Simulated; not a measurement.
## Worked sum: formation energy of AlCr2C (P6₃/mmc) from the elements

This concerns the formation energy of AlCr2C (P6₃/mmc) from the elements. Reaction: C (graphite) + 2 Cr (bcc) + Al (fcc) → AlCr2C (P6₃/mmc). The sign is products less reactants. The value is per atom of the solid.

AlCr2C (P6₃/mmc), 8 atoms in the cell; spin state with PBE: no moments. Conventional cell: a = b = 2.8116 Å, c = 12.6028 Å, α = β = 90.00°, γ = 120.00°.

Cr (bcc, Im-3m), 2 atoms in the cell; spin state with PBE: moments up on 1 and down on 1 atoms, net moment 0.0 μB a cell.

The program with PAW potentials; structures come from PBE+D3(BJ) relaxations, nuclei static, no net charge. The program runs with its PAW set soft_1. Other levels take these structures. The lattices are those relaxed with PBE+D3(BJ), so at other levels the solids can be strained, which adds to the spread. A dispersion term (D3(BJ), or D4 for r2SCAN) was computed beside these levels and is taken off wherever the name lacks it. Space groups of crystals are read within 0.01 Å. No search over spin orders was made beyond those shown.

Total energies of the cells in eV, at zero smearing width. They compare only within one column; the weights balance every element.

```tsv
cell	atoms	weight	PBE	PBEsol
AlCr2C (P6₃/mmc)	8	+2	-15089.29518	-14941.08152
C (graphite)	4	−1	-1003.71747	-986.75990
Cr (bcc)	2	−4	-6755.47923	-6698.39272
Al (fcc)	1	−4	-537.49687	-524.54779
```

PBE: 2 × (-15089.29518) − (-1003.71747) − 4 × (-6755.47923) − 4 × (-537.49687) = -2.968 eV; dividing by 16 atoms gives -0.19 eV/atom.

PBEsol: 2 × (-14941.08152) − (-986.75990) − 4 × (-6698.39272) − 4 × (-524.54779) = -3.641 eV; dividing by 16 atoms gives -0.23 eV/atom.

What follows from the PBE value: A formula unit of AlCr2C has 4 atoms, so it forms with -0.1855 × 4 = -0.742 eV, or -71.6 kJ/mol at 96.485 kJ/mol per eV.
